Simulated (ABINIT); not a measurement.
Short convergence ladders for MgB₂ (P6/mmm, 3 atoms in the cell)

```xyz
3
Lattice="1.5527 -2.6894 0.0000 1.5527 2.6894 0.0000 0.0000 0.0000 3.5376" Properties=species:S:1:pos:R:3 pbc="T T T"
Mg     0.0000     0.0000     0.0000
B      1.5527     0.8965     1.7688
B      1.5527    -0.8965     1.7688
```

Base method: PBEsol, norm-conserving pseudopotentials (PseudoDojo nc-sr-04 PBEsol standard) (plane waves; ABINIT).

Base settings: pseudos = [Mg.upf, B.upf]; ecut = 42 Ha; ixc = -116133; occopt = 3; tsmear = 0.00367493 Ha; ngkpt = 6 6 4; nshiftk = 1; shiftk = 0 0 0; potentials = PseudoDojo nc-sr-04 PBEsol standard; nband = 13.

Core times come from one kind of shared machine, to one figure; runs under 30 s give none.

**Zone-centre phonons against the mesh**

In this ladder: tolvrs = default; prtwf = default; prtden = default; istwfk = *1; tolvrs1 = 1e-16; ndtset = 2; prtwf1 = 1; getwfk2 = 1; kptopt2 = 2.

Frequencies are those of the unrelaxed cell, without the LO-TO term of polar crystals.

Only quantities that move along the ladder and can be compared are tabulated.

| ngkpt | highest zone-centre frequency (cm⁻¹) | lowest optical frequency (cm⁻¹) |
|---|---|---|
| 3 3 3 | 711.7 | 326.3 |
| 5 5 4 | 738.8 | 326.6 |
| 8 8 6 | 677.3 | 325.8 |
| 9 9 7 | 681.5 | 324.6 |
| 14 14 11 | 677.9 | 326.1 |

Coarsest ngkpt that holds the highest zone-centre frequency within 10 cm⁻¹ of the last step, with all finer ones: 8 8 6; the step before is off by 61 cm⁻¹.

Coarsest ngkpt that holds the lowest optical frequency within 1 cm⁻¹: not settled: the last two steps still differ by 1.4 cm⁻¹, over half the tolerance, so the ladder does not show it.

**The force threshold of a relaxation**

On MgB₂ (P6mm, 3 atoms in the cell): one atom moved by 0.15 angstrom.

In this ladder: ionmov = 22; ntime = 40.

The mesh stays at the base's, so the ladder's end is converged at best in this setting alone.

Only quantities that move along the ladder and can be compared are tabulated.

| tolmxf | largest force left (eV/Å) | relaxation steps | core time / last (rough) |
|---|---|---|---|
| 0.00389 Ha/bohr | 0.0122 | 6 | 0.9 |
| 0.000972 Ha/bohr | 0.0122 | 6 | 1.0 |
| 0.000389 Ha/bohr | 0.0122 | 6 | 1.0 |
| 1.94e-05 Ha/bohr | 0.0005 | 7 | 1 |

The force left is to be judged against zero: only the tightest tolmxf here brings it below 0.01 eV/Å. The three looser ones all stop after 6 steps with the same 0.0122 eV/Å.

On the base run: the starting cell has typed, rounded lattice constants, without a prior relaxation at this level. Its lattice was rescaled by up to half a per cent. In the base run, with a pressure of about -5 GPa the cell is away from its equilibrium volume at this level. Without a gap this mesh is coarse (it stands for a supercell whose shortest vector is 14 Å).
